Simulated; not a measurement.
# A computed series for CdSe: alloy series

Base system: CdSe in the wurtzite structure (space group P6_3mc, No. 186).

```yaml
crystal:
  lattice:
    - [4.30194, 0.00000, 0.00000]
    - [-2.15097, 3.72559, 0.00000]
    - [0.00000, 0.00000, 7.02113]
  atoms:
    - { symbol: Cd, position: [0.66667, 0.33333, 0.00046] }
    - { symbol: Cd, position: [0.33333, 0.66667, 0.50046] }
    - { symbol: Se, position: [0.66667, 0.33333, 0.62474] }
    - { symbol: Se, position: [0.33333, 0.66667, 0.12474] }
```

The other end (x = 1) is CuSe in the wurtzite structure (space group P6_3mc, No. 186; a hypothetical phase, not in the database extracts checked): 19.59 Å³/atom, gap zero; this end may not be an ambient phase.

Cu replaces a fraction x of Cd; each row is one arrangement (x, atoms in the cell, starting space group or random), fully relaxed.

The values are results of PBEsol, no spin-orbit coupling, not measurements.

Notes on the quantities. deviation of the volume from the linear: Vegard-type) interpolation; mixing energy: to 0.01 eV only: unlike meshes or grids; against an end that may be hypothetical.

| change | deviation of the volume from the linear | density | mixing energy |
|---|---|---|---|
| base | – | 5.65 g/cm³ | – |
| x(Cu) = 0.25, 8 atoms, P3m1 | -0.8 % | 5.77 g/cm³ | +0.06 eV/atom |
| x(Cu) = 0.667, 12 atoms, P3m1 | -1.6 % | 5.97 g/cm³ | +0.06 eV/atom |
| x(Cu) = 0.833, 12 atoms, R3 | -1.0 % | 6.01 g/cm³ | +0.03 eV/atom |

Each cell is one ordered arrangement of few atoms, which overstates ordering effects compared with a random alloy. No phonon test of stability was made. All final runs are without spin polarisation. An odd electron count without spin: Cd3CuSe4 and CdCu5Se6.
